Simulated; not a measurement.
The reference is ZnSe in the zinc blende structure (space group F-43m, No. 216; a = 5.733 Å).

Computed with PBE, scalar-relativistic without spin-orbit coupling.

One change was made to it. Results:

The density rises by 2.48 g/cm³ (5.09 g/cm³ → 7.57 g/cm³); the band gap changes from 1.15 eV to zero; the shortest interatomic distance rises by 0.228 Å, from 2.482 Å to 2.710 Å.

Task: Name the change that was made.
A) Zn → Al
B) Zn → Cd
C) Zn → Hg
D) Se → S

Result: C, Zn → Hg. For comparison, the band gap in the other runs: Zn → Al gives zero; Se → S gives 2.02 eV; Zn → Cd gives 0.49 eV.

Spin-orbit coupling is missing from the scalar runs, and it is large for Hg. A substituted structure can be a hypothetical phase: it was relaxed in the symmetry of its start and not tested for stability. No spin polarisation for AlSe (odd electron count). Whether a small gap is open or closed can change with the level of theory.
